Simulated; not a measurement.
A bare Ir wire along [110], 9 atoms a period, relaxed period 2.662 Å, atoms relaxed at each strain.

```
strain  energy (meV a period)  axial force (nN)
------  ---------------------  ----------------
-0.015                  +57.9             -4.74
+0.015                  +53.0             +4.11
```

Method: PBE (plane waves to 420 eV, PAW). Mesh 1×1×22. No spin polarisation, so a magnetic state wasn't tested. It repeats along c; a and b span vacuum. An idealised model, cut from the bulk lattice. It keeps the symmetry and period of its start, so it need not be a minimum against all distortions. Values not marked SOC lack spin–orbit coupling. Buckling under compression is shut out by symmetry and the short period. Energies are free energies at a Fermi–Dirac width of 0.05 eV, from the unstrained cell.

Largest distance between nuclei across the axis 7.2 Å.

**Question.** Work out the axial stiffness dF/dε in two ways, and what it means for a modulus.

**Answer.** From the forces: (+4.11 − (-4.74))/0.030 = 295 nN. From the energies: (E₊ + E₋)/(ε² c) = 0.1109 eV/(0.015² × 2.662 Å) = 185.2 eV/Å = 297 nN. The two agree to within 1 %. A modulus needs an area, which is a convention at this size: a disc as wide as the nuclei (7.2 Å) gives 725 GPa, one 2.5 Å wider 399 GPa.
